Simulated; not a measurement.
# InP, response to strain

Start from InP in the zinc blende structure (space group F-43m, No. 216).

```
InP
1.0
    0.00000     2.95348     2.95348
    2.95348     0.00000     2.95348
    2.95348     2.95348     0.00000
In P
1 1
Direct
  0.00000   0.00000   0.00000
  0.25000   0.25000   0.25000
```

Cartesian axes are those of the cell as printed.

Strains are applied to the cell and any free atomic positions relax; under biaxial strain the out-of-plane vector relaxes too.

The values are results of r2SCAN, PAW, 500 eV (without spin-orbit coupling), not measurements.

Candidates:
(a) biaxial strain −1.50 %, plane normal [001], relaxed out of plane
(b) biaxial strain −0.50 %, plane normal [001], relaxed out of plane
(c) biaxial strain −2.00 %, plane normal [001], relaxed out of plane
(d) biaxial strain −3.00 %, plane normal [001], relaxed out of plane

### Question
Order them by out-of-plane strain, highest first.

### Answer
(d) biaxial strain −3.00 %, plane normal [001], relaxed out of plane (+3.20 %), (c) biaxial strain −2.00 %, plane normal [001], relaxed out of plane (+2.15 %), (a) biaxial strain −1.50 %, plane normal [001], relaxed out of plane (+1.62 %), (b) biaxial strain −0.50 %, plane normal [001], relaxed out of plane (+0.54 %)

Stability against distortions was not tested.
